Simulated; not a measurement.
Input for (CdS)7/(CdSe)7 zinc blende (110) superlattice on CdS (CdS and CdSe held in this type, which need not be the stable form):

Input:
```yaml
crystal:
  lattice:
    - [4.19021661, 0.0, 0.0]
    - [0.0, 5.925281749, 0.0]
    - [0.0, 0.0, 30.464779248]
  atoms:
    - { symbol: Cd, position: [0.0, 0.0, 0.0] }
    - { symbol: S, position: [0.5, 0.25, 0.0] }
    - { symbol: Cd, position: [0.5, 0.5, 0.0687715] }
    - { symbol: S, position: [0.0, 0.75, 0.0687715] }
    - { symbol: Cd, position: [0.0, 0.0, 0.137543] }
    - { symbol: S, position: [0.5, 0.25, 0.137543] }
    - { symbol: Cd, position: [0.5, 0.5, 0.2063145] }
    - { symbol: S, position: [0.0, 0.75, 0.2063145] }
    - { symbol: Cd, position: [0.0, 0.0, 0.275086] }
    - { symbol: S, position: [0.5, 0.25, 0.275086] }
    - { symbol: Cd, position: [0.5, 0.5, 0.3438575] }
    - { symbol: S, position: [0.0, 0.75, 0.3438575] }
    - { symbol: Cd, position: [0.0, 0.0, 0.4126289] }
    - { symbol: S, position: [0.5, 0.25, 0.4126289] }
    - { symbol: Cd, position: [0.5, 0.5, 0.4840575] }
    - { symbol: Se, position: [0.0, 0.75, 0.4840575] }
    - { symbol: Cd, position: [0.0, 0.0, 0.5581432] }
    - { symbol: Se, position: [0.5, 0.25, 0.5581432] }
    - { symbol: Cd, position: [0.5, 0.5, 0.6322288] }
    - { symbol: Se, position: [0.0, 0.75, 0.6322288] }
    - { symbol: Cd, position: [0.0, 0.0, 0.7063145] }
    - { symbol: Se, position: [0.5, 0.25, 0.7063145] }
    - { symbol: Cd, position: [0.5, 0.5, 0.7804001] }
    - { symbol: Se, position: [0.0, 0.75, 0.7804001] }
    - { symbol: Cd, position: [0.0, 0.0, 0.8544858] }
    - { symbol: Se, position: [0.5, 0.25, 0.8544858] }
    - { symbol: Cd, position: [0.5, 0.5, 0.9285714] }
    - { symbol: Se, position: [0.0, 0.75, 0.9285714] }
basis:
  ecutwfc: 420
  ecutrho_ratio: 4
  xc_grid: 2
kpoints:
  mp_grid: { grid: [6, 4, 1] }
hamiltonian:
  xc: pbe
  dispersion: none
  pseudopotentials: { kind: paw }
scf:
  n_extra_bands: 28
  occupations: { method: fermi_dirac, width: 0.01 }
output:
  forces: true
  stress: true
  eigenstates:
    kpoints:
      - [0, 0, 0]
      - [0, 0, 0.5]
      - [0.5, 0.5, 0]
      - [0.5, 0, 0]
      - [0, 0.5, 0]
    e_range: [-4.0, 6.0]
    localisation: true
relax:
  f_tol: 0.02
  max_steps: 60
  cell: { fix: [a, b, angles], stress_tol: 0.08 }
```

Method: PBE (plane waves to 420 eV, PAW). Scalar-relativistic, without spin–orbit coupling. Its k-point mesh 6×4×1, Fermi–Dirac width 0.01 eV.

**Question.** Write the closing report of this run, without the band table and long remarks, to eight decimals at most.

**Answer.** 
```
SCF converged after 6 iterations
Free energy (F): -160178.030450 eV
Harris-Foulkes:  -160178.030450 eV  (|F-HF|=1.63e-9)
Internal energy: -160178.030450 eV  (E = F + TS)
E sigma→0 (E₀):  -160178.030450 eV
Fermi energy:    7.369516 eV
--- Per-component energies (eV) ---
  E_band       = -9918.218061
  E_kinetic    = 8641.744198
  E_local      = -85479.655707  (includes V_loc(G=0)·N_el)
  E_nonlocal   = -3500.588079
  E_hartree    = 40443.019067
  E_xc         = -3880.810947
  E_vxc        = -4398.127368  (∫ρ·V_xc dr)
  E_paw        = -74750.159202  (= ΣΔE_a)
  E_vpaw       = -6067.627377  (= ΣTr[D̂ρ^β])
  E_aug_tail   = -0.003941  (compensation charges beyond the density's cutoff)
  E_ewald      = -41651.575839
  E_smearing   = 0.000000  (= −TS)
  E_closure    = 0.000000  (closes the sum)
  Σ components = -160178.030450   (vs F -160178.030450, Δ=0.00e0)
--- Forces (eV/Å), atoms counted from 1 ---
  atom   1  Cd     0.00000000     0.00554570    -0.00000307
  atom   2  S      0.00000000     0.00813047     0.01311540
  atom   3  Cd    0.00000000     0.00164589    -0.00152939
  atom   4  S     0.00000000    -0.00242896     0.00692662
  atom   5  Cd     0.00000000     0.00851640     0.00438434
  atom   6  S      0.00000000     0.00022037     0.00358545
  atom   7  Cd     0.00000000    -0.00772447     0.00000000
  atom   8  S      0.00000000     0.00534911     0.00000000
  atom   9  Cd     0.00000000     0.00851640    -0.00438434
  atom  10  S      0.00000000     0.00022037    -0.00358545
  atom  11  Cd    0.00000000     0.00164589     0.00152939
  atom  12  S     0.00000000    -0.00242896    -0.00692662
  atom  13  Cd     0.00000000     0.00554570     0.00000307
  atom  14  S      0.00000000     0.00813047    -0.01311540
  atom  15  Cd     0.00000000    -0.00710298     0.00744853
  atom  16  Se    0.00000000    -0.01823385     0.01937734
  atom  17  Cd     0.00000000     0.00036273     0.00675484
  atom  18  Se     0.00000000     0.01352817     0.00760631
  atom  19  Cd    0.00000000    -0.00982141    -0.01146147
  atom  20  Se     0.00000000    -0.00003744    -0.00834059
  atom  21  Cd     0.00000000     0.00971912     0.00000000
  atom  22  Se     0.00000000    -0.00800177     0.00000000
  atom  23  Cd    0.00000000    -0.00982141     0.01146147
  atom  24  Se     0.00000000    -0.00003744     0.00834059
  atom  25  Cd     0.00000000     0.00036273    -0.00675484
  atom  26  Se     0.00000000     0.01352817    -0.00760631
  atom  27  Cd     0.00000000    -0.00710298    -0.00744853
  atom  28  Se    0.00000000    -0.01823385    -0.01937734
  max |Σ_I F_I| component: 7.82e-6 eV/Å
--- Stress (GPa, compression-positive) ---
        1.941486       0.000000       0.000000
        0.000000       1.263482       0.000000
        0.000000       0.000000      -0.006648
  P = ⅓ Tr σ = 1.0661 GPa (10.661 kbar)
--- Relaxed structure (3 steps of the walk, 3 accepted, 1 SCFs on fresh bases) ---
  F+E_penalty+E_count = -160178.03044975 eV   max|allowed force component| = 1.938e-2 eV/Å   (the final SCF, on the basis selected at the relaxed cell)
  cell:  # Å, volume = 761.8150 Å³
    - [4.19021661, 0.0, 0.0]
    - [0.0, 5.92528175, 0.0]
    - [0.0, 0.0, 30.68343905]
  atoms:
    - { symbol: Cd, position: [0.0, 0.00580839, 0.00220801] }
    - { symbol: S, position: [0.5, 0.25340681, 0.00133221] }
    - { symbol: Cd, position: [0.5, 0.50419111, 0.06948003] }
    - { symbol: S, position: [0.0, 0.75343617, 0.06988808] }
    - { symbol: Cd, position: [0.0, 0.00352319, 0.13811234] }
    - { symbol: S, position: [0.5, 0.25381179, 0.13786408] }
    - { symbol: Cd, position: [0.5, 0.50317729, 0.20631448] }
    - { symbol: S, position: [0.0, 0.75317393, 0.20631448] }
    - { symbol: Cd, position: [0.0, 0.00352319, 0.27451662] }
    - { symbol: S, position: [0.5, 0.25381179, 0.27476488] }
    - { symbol: Cd, position: [0.5, 0.50419111, 0.34314893] }
    - { symbol: S, position: [0.0, 0.75343617, 0.34274088] }
    - { symbol: Cd, position: [0.0, 0.00580839, 0.41042094] }
    - { symbol: S, position: [0.5, 0.25340681, 0.41129674] }
    - { symbol: Cd, position: [0.5, 0.48489652, 0.48170367] }
    - { symbol: Se, position: [0.0, 0.75679015, 0.48262444] }
    - { symbol: Cd, position: [0.0, -0.01444272, 0.55728586] }
    - { symbol: Se, position: [0.5, 0.25652051, 0.55675799] }
    - { symbol: Cd, position: [0.5, 0.48593011, 0.63154898] }
    - { symbol: Se, position: [0.0, 0.75620983, 0.63184208] }
    - { symbol: Cd, position: [0.0, -0.01351848, 0.70631448] }
    - { symbol: Se, position: [0.5, 0.25700355, 0.70631448] }
    - { symbol: Cd, position: [0.5, 0.48593011, 0.78107998] }
    - { symbol: Se, position: [0.0, 0.75620983, 0.78078688] }
    - { symbol: Cd, position: [0.0, -0.01444272, 0.85534310] }
    - { symbol: Se, position: [0.5, 0.25652051, 0.85587096] }
    - { symbol: Cd, position: [0.5, 0.48489652, 0.93092528] }
    - { symbol: Se, position: [0.0, 0.75679015, 0.93000452] }
```

Cost: roughly 14 core-minutes.
